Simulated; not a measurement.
Cost and result by functional for the adsorption energy of OH on the 1x1 (110) surface of zinc-blende GaAs (cut with top plane As + Ga), one in a 2x1 cell, started at the site 'bridge As-Ga (span 5.0 Å)', in the program (plane waves, PAW). Single points on the PBE structure, on one kind of machine; costs are rough ratios of the slab run's core time (references not counted) to the cheapest single point. r2SCAN's cost holds its higher cutoff (500 against 420 eV). Differences are taken against r2SCAN for comparison alone: no measured value is at hand, so the table doesn't rank accuracy. The points keep PBE's geometry, so the relaxation of a polaron and the settling of charge on one site are left out.

Host crystal: zinc-blende GaAs, with a band gap (PBE, scalar-relativistic without spin-orbit coupling).

Set-up: 22 atoms, 8.6 Å thick at the start under the adsorbate (thin: gaps and levels are the slab's own); mesh 3x4x1; 0.01 eV smearing; dipole correction on; 8 atoms held, the rest relaxed; no symmetry held; spin-polarised, ending with about 0.8 μB a cell, a value that depends on the mesh; orders that need a larger cell were not tried, no spin-orbit, no U, no dispersion correction. The slab shows no gap over 0.04 eV on its mesh. At the end it is bonded to Ga. In PBE it is, or lies within 0.03 eV of, the lowest of the starts that converged. These notes are the PBE run's. r2SCAN: The program's check for a lower electronic state was not made. Adsorption energies are against H2O(g) − ½ H2(g). A negative adsorption energy means that the adsorbate is more stable on the surface than in its reference.

```csv
functional,relative cost,adsorption energy (eV),less r2SCAN (eV)
RPBE,1,0.60,0.24
r2SCAN,2,0.36,0.00
PBE (the relaxed run's value),–,0.52,0.16
```

The values span 0.24 eV, while the single points' costs differ by a factor of roughly 2. Differences are of unrounded values.

The program is an electronic-structure code.
